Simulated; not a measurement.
Results of BLYP (plane waves, PAW) for zinc-blende ZnO (metastable phase).

Numerical settings: plane-wave cutoff 520 eV, 12×12×12 k mesh, Fermi–Dirac smearing 0.01 eV, scalar-relativistic PAW data made under PBE.

Pressure at four volumes; x = ln(V/12.715 Å³). One pressure is withheld.

```tsv
V (Å³/atom)	x	P (GPa)
11.952	-0.0619	8.51
12.715	0.0000	0.00
13.224	0.0393	-4.30
13.478	0.0583	?
```

**Question.** Pass a parabola P(x) through the three rows shown, estimate the bulk modulus and its pressure derivative near zero pressure, and predict the withheld pressure.

**Answer.** Slopes between the rows: (0.00 − (8.51))/(0.0000 − (-0.0619)) = -137.48 and (-4.30 − (0.00))/(0.0393 − (0.0000)) = -109.41 GPa. Their difference over the span 0.1012 is c = 28.07/0.1012 = 277.4 GPa, so P(x) = 8.51 + (-137.48)(x − (-0.0619)) + 277.4 (x − (-0.0619))(x − (0.0000)). At the middle row B = −dP/dx = −[-137.48 + 277.4 × 0.0619] = 120.3 GPa, and B′ = dB/dP = 2c/B = 4.6. At x = 0.0583 the parabola gives -6.07 GPa; the run gives -6.12 GPa. The Birch–Murnaghan fit to the energies at all volumes has B0 = 120 GPa and B′ = 4.5.

Note: the relaxation could not lower the start's symmetry, so the cell can be a saddle point above a distorted one.
